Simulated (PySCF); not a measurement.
PySCF 2.14.0, PBE0/def2-svp: Si(Me)3(NCO) (C[Si](C)(C)N=C=O), 16 atoms. The geometry is a generated start, not checked to be a minimum at this level.

```json
{
 "task": "energy",
 "method": "pbe0",
 "basis": "def2-svp",
 "mol.max_memory": "7000 MB",
 "mf.init_guess": "minao (default)",
 "mf.DIIS": "CDIIS (default)",
 "mf.diis_space": "8 (default)",
 "mf.conv_tol": "1e-09 (default)",
 "mf.grids.level": "3 (default)",
 "basis functions (reference run)": "147",
 "grid points (reference run)": "191912"
}
```

```xyz
16

C     -0.2329     0.3638     1.8305
Si    -0.0737    -0.0326    -0.0244
C     -0.0865     1.5455    -1.0881
C     -1.3907    -1.2715    -0.5950
N      1.4513    -0.8278    -0.2679
C      2.6279    -0.9670    -0.2196
O      3.7681    -1.1681    -0.2054
H     -0.1637    -0.5403     2.4288
H     -1.1855     0.8329     2.0538
H      0.5542     1.0354     2.1607
H     -1.0212     2.0871    -0.9773
H      0.7183     2.2186    -0.8105
H      0.0327     1.3098    -2.1414
H     -1.3763    -2.1749     0.0094
H     -1.2372    -1.5700    -1.6282
H     -2.3847    -0.8409    -0.5255
```

The reference run uses exact four-centre integrals. Each setting ran once; only counts and results are compared.

Settings tried, all else as in the reference:
- density fitting, auxbasis = def2-universal-jfit
- COSX exchange (sgx_fit, pjs) with fitted J, mf.with_df.grids_level_i = 1, mf.with_df.grids_level_f = 4
- COSX exchange (sgx_fit, pjs) with fitted J, mf.with_df.grids_level_i = 1, mf.with_df.grids_level_f = 1
- density fitting of J alone, exact K
- COSX exchange (sgx_fit, pjs) with fitted J, mf.with_df.grids_level_i = 1, mf.with_df.grids_level_f = 2 (default)
- COSX exchange (sgx_fit, pjs) with fitted J, mf.with_df.grids_level_i = 1, mf.with_df.grids_level_f = 3
- density fitting, auxbasis = autoaux
- density fitting

Task: Which settings reproduce the reference to 1.0 meV/atom in energy?

Result: Within it: density fitting, auxbasis = autoaux; density fitting; COSX exchange (sgx_fit, pjs) with fitted J, mf.with_df.grids_level_i = 1, mf.with_df.grids_level_f = 1; COSX exchange (sgx_fit, pjs) with fitted J, mf.with_df.grids_level_i = 1, mf.with_df.grids_level_f = 2 (default); COSX exchange (sgx_fit, pjs) with fitted J, mf.with_df.grids_level_i = 1, mf.with_df.grids_level_f = 4; density fitting of J alone, exact K; COSX exchange (sgx_fit, pjs) with fitted J, mf.with_df.grids_level_i = 1, mf.with_df.grids_level_f = 3. Outside: density fitting, auxbasis = def2-universal-jfit.

| setting | energy against the reference |
|---|---|
| density fitting, auxbasis = autoaux | +0.095 meV/atom |
| density fitting | −0.097 meV/atom |
| COSX exchange (sgx_fit, pjs) with fitted J, mf.with_df.grids_level_i = 1, mf.with_df.grids_level_f = 1 | −0.14 meV/atom |
| COSX exchange (sgx_fit, pjs) with fitted J, mf.with_df.grids_level_i = 1, mf.with_df.grids_level_f = 2 (default) | −0.21 meV/atom |
| COSX exchange (sgx_fit, pjs) with fitted J, mf.with_df.grids_level_i = 1, mf.with_df.grids_level_f = 4 | −0.22 meV/atom |
| density fitting of J alone, exact K | −0.23 meV/atom |
| COSX exchange (sgx_fit, pjs) with fitted J, mf.with_df.grids_level_i = 1, mf.with_df.grids_level_f = 3 | −0.23 meV/atom |
| density fitting, auxbasis = def2-universal-jfit | +670 meV/atom |

Total energies are compared; such shifts often cancel in part in energy differences. sgx_fit (COSX, pjs=True) fits J as well, so its difference is the sum of the grid's shift in exchange and the fit's in Coulomb. def2-universal-jfit is made for Coulomb alone and misses functions that exchange needs. Also tried and not ranked: density fitting, auxbasis = def2-universal-jkfit (same energy as a listed run). The tolerance is a choice made for this comparison.
